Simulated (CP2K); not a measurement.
Input and output of a self-consistent single point for GeO₂ (P4_2/mnm, 6 atoms in the cell) (CP2K).

Computed with CP2K 2026.2 with PBE, GPW, DZVP-MOLOPT-SR-GTH basis, GTH-PBE potentials (GTH_POTENTIALS).

The change in words: lattice scaled by 0.98. Reference geometry:
```
CELL_PARAMETERS angstrom
      4.33035     0.00000     0.00000
      0.00000     4.33035     0.00000
      0.00000     0.00000     2.82301
ATOMIC_POSITIONS crystal
  Ge 0.50000 0.50000 0.50000
  Ge 0.00000 0.00000 0.00000
  O  0.69423 0.69423 0.00000
  O  0.30577 0.30577 0.00000
  O  0.80577 0.19423 0.50000
  O  0.19423 0.80577 0.50000
```

Reference input (self-consistent single point, DFT PBE, GPW, DZVP-MOLOPT-SR-GTH basis, GTH-PBE potentials (GTH_POTENTIALS)): CUTOFF = 450 Ry; REL_CUTOFF = 50 Ry; SMEAR/METHOD = FERMI_DIRAC; ELECTRONIC_TEMPERATURE = 580.23 K; KPOINTS/SCHEME = MONKHORST-PACK 4 4 6; GAMMA_CENTERED = T; XC_FUNCTIONAL = PBE; Ge/BASIS_SET = DZVP-MOLOPT-SR-GTH-q4; Ge/POTENTIAL = GTH-PBE-q4; O/BASIS_SET = DZVP-MOLOPT-SR-GTH-q6; O/POTENTIAL = GTH-PBE-q6; METHOD = GPW. This run's input differs from it in these lines:

```diff
@@ -64,5 +64,5 @@
     &CELL
-      A 4.33034900 0.00000000 0.00000000
-      B 0.00000000 4.33034900 0.00000000
-      C 0.00000000 0.00000000 2.82300700
+      A 4.24374200 0.00000000 0.00000000
+      B 0.00000000 4.24374200 0.00000000
+      C 0.00000000 0.00000000 2.76654700
       PERIODIC XYZ
```

The program printed (abridged):

```
 SCF WAVEFUNCTION OPTIMIZATION

  Step     Update method      Time    Convergence         Total energy    Change
     1 NoMix/Diag. 0.30E+00      -     1.67637201       -72.7922588923 -7.28E+01
     2 Broy./Diag. 0.30E+00      -     0.11542321       -65.8152821911  6.98E+00
     3 Broy./Diag. 0.30E+00      -     0.15306931       -69.9169000475 -4.10E+00
     4 Broy./Diag. 0.30E+00      -     0.01044372       -72.3344476438 -2.42E+00
     5 Broy./Diag. 0.30E+00      -     0.00791511       -71.9919039075  3.43E-01
     6 Broy./Diag. 0.30E+00      -     0.00195095       -72.0283235961 -3.64E-02
   [... 4 lines left out ...]
    11 Broy./Diag. 0.30E+00      -     0.00000758       -71.9961997104  1.86E-04
    12 Broy./Diag. 0.30E+00      -     0.00001462       -71.9963703898 -1.71E-04
    13 Broy./Diag. 0.30E+00      -     0.00000145       -71.9963879771 -1.76E-05
    14 Broy./Diag. 0.30E+00      -     0.00000065       -71.9963862753  1.70E-06
  *** SCF run converged in    14 steps ***

  Overlap energy of the core charge distribution:               0.00000059055149
  Self energy of the core charge distribution:               -182.82155671741049
  Core Hamiltonian energy:                                     53.10106546077733
  Hartree energy:                                              74.72483844897968
  Exchange-correlation energy:                                -17.00073405822736
  Electronic entropic energy:                                  -0.00000000000000
  Fermi energy:                                                 0.36756092471236

  Total energy:                                               -71.99638627532936
  Total energy (extrapolated to T->0):                        -71.99638627532936

   [... lines left out ...]

 STRESS| Analytical stress tensor [bar]
 STRESS|                        x                   y                   z
 STRESS|      x        4.88149308640E+05   5.62579317928E-02  -1.03911996142E-06
 STRESS|      y        5.62579317928E-02   4.88149236300E+05  -1.88716654669E-06
 STRESS|      z       -1.03911996142E-06  -1.88716654669E-06   6.15064439628E+05
 STRESS| 1/3 Trace                                             5.30454328189E+05
```

The run converged in 14 iterations. Against the reference run the free energy rises by 132 meV/atom, the pressure goes from 29.88 to 53.05 GPa, the largest force goes from 0.379 to 0.740 eV/Å and the gap on the mesh goes from 2.431 to 3.400 eV.

The starting cell comes from a database of computed structures (which also holds hypothetical and non-ambient phases and stackings), without a prior relaxation at this level. Its lattice was rescaled by a random factor within 2.5 % of one. For this run, on top of that: lattice scaled by 0.98. Values carry the incompleteness of an atom-centred basis. With a pressure of about 53 GPa the cell is away from its equilibrium volume at this level.
